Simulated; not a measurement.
**ZnSiP2: response to strain**

Base system: ZnSiP₂ in the chalcopyrite structure (space group I-42d, No. 122; a = 5.306 Å, c = 10.380 Å).

Strains are applied to the cell and any free atomic positions relax.

Computed with DFT with LDA, PAW potentials and a 420 eV plane-wave cutoff, no SOC.

Notes on the quantities. energy relative to the base: free energy F.

```tsv
isotropic strain (%)	energy relative to the base (meV/atom)
-3	50.2
-2.25	27.5
-1.5	11.9
-0.75	?
0	0.0
```

Problem. Fit ΔE = Aε² + Bε³ (ε in %) to the rows shown and predict the withheld row.

Solution. Least squares on the printed values gives A = 5.00 and B = -0.19 meV/atom (largest residual 0.0 meV/atom); this predicts 2.9 meV/atom, and the run gives 2.9 meV/atom, in agreement.

No phonon test of stability was made.
